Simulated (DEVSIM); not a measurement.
System: Co/Ta2O5/p-In0.53Ga0.47As capacitor, at 300 K.

| layer (left to right) | material | thickness (nm) | Na (cm⁻³) |
|---|---|---|---|
| 1 | Ta2O5 | 2.70 | - |
| 2 | In0.53Ga0.47As | 910 | 3.9e17 |

Metal gate on the left, work function 5 eV. Fixed charge at the semiconductor interface 2e12 cm⁻² (in units of +e); no interface traps.

Constants are typed, rounded textbook-type inputs, not results; the design itself was drawn at random and stands for no fabricated device. Values at 300 K.

```
parameter      Ta2O5  In0.53Ga0.47As
-------------  -----  --------------
gap (eV)         4.4            0.74
affinity (eV)    3.3            4.51
permittivity      24            13.9
Nc (cm⁻³)          -          2.1e17
Nv (cm⁻³)          -          7.7e18
```

Simulated with DEVSIM: 1D Poisson equation in equilibrium, Boltzmann statistics, complete ionisation; no quantum confinement or tunnelling. Metal contacts follow the ideal Schottky-Mott rule: no Fermi-level pinning, no interface dipoles.

The substrate doping was swept, all else fixed.

| substrate doping (cm^-3) | flat-band voltage (V) | minimum of the low-frequency capacitance (μF/cm²) |
|---|---|---|
| 2e16 | -0.14 | 0.0709 |
| 3.9e16 | -0.15 | 0.0957 |
| 7.8e16 | -0.17 | 0.128 |
| 2e17 | -0.20 | 0.196 |
| 3.9e17 | -0.21 | … |
| 7.8e17 | -0.23 | 0.353 |

### Question
Complete the blanks.

### Answer

- 3.9e17, minimum of the low-frequency capacitance (μF/cm²): 0.260
